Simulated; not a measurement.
TeO2 under a change: biaxial strain +1.41 %, plane normal [001], relaxed out of plane

Take TeO$_{2}$ (space group P2_12_12_1, No. 19; a = 4.844 Å, b = 4.847 Å, c = 7.706 Å) as the base. Axes: x, y, z lie along a, b, c of the conventional cell.

Perturbation: biaxial strain +1.41 %, plane normal [001], relaxed out of plane (Cartesian); in-plane vectors clamped, the third vector and the atoms free.

Level of theory: r2SCAN (PAW, no spin-orbit coupling), earlier PAW set. Settings: 6×6×4 k-points, 0.05 eV Fermi–Dirac smearing.

The volume per atom rises by 0.35 Å³ to 15.43 Å³ and the space group is still P2_12_12_1 (No. 19). The pressure (mean of the normal stresses, compression positive) goes from zero to -0.78 GPa and the band gap decreases by 0.06 eV (3.52 eV → 3.46 eV). The gap character becomes indirect, Γ–X (60 % along) → k = (0.167, 1/3, 0) in the run's primitive reciprocal basis (base: indirect, k = (1/3, 0, 0) in the run's primitive reciprocal basis → k = (0.167, 0.167, 0) in the run's primitive reciprocal basis) and the smallest direct gap falls by 0.047 eV to 3.52 eV. The out-of-plane strain amounts to -0.52 % and the ratio −ε⊥/ε∥ comes out as 0.37. The mean in-plane stress (compression positive) comes out as -1.2 GPa.

Final structure (turned so that z lies along the plane normal):

```
CELL_PARAMETERS angstrom
      4.91212     0.00000     0.00000
      0.00000     4.91544     0.00000
      0.00000     0.00000     7.66670
ATOMIC_POSITIONS crystal
  Te 0.71603 0.46599 0.62498
  Te 0.78397 0.53401 0.12498
  Te 0.28397 0.96599 0.87502
  Te 0.21603 0.03401 0.37502
  O  0.10732 0.26191 0.19084
  O  0.39268 0.73809 0.69084
  O  0.89268 0.76191 0.30916
  O  0.60732 0.23809 0.80916
  O  0.98765 0.14236 0.55910
  O  0.51235 0.85764 0.05910
  O  0.01235 0.64236 0.94090
  O  0.48765 0.35764 0.44090
```

Spin-orbit coupling, missing from the scalar runs, can matter with Te. No phonon test of stability was made.
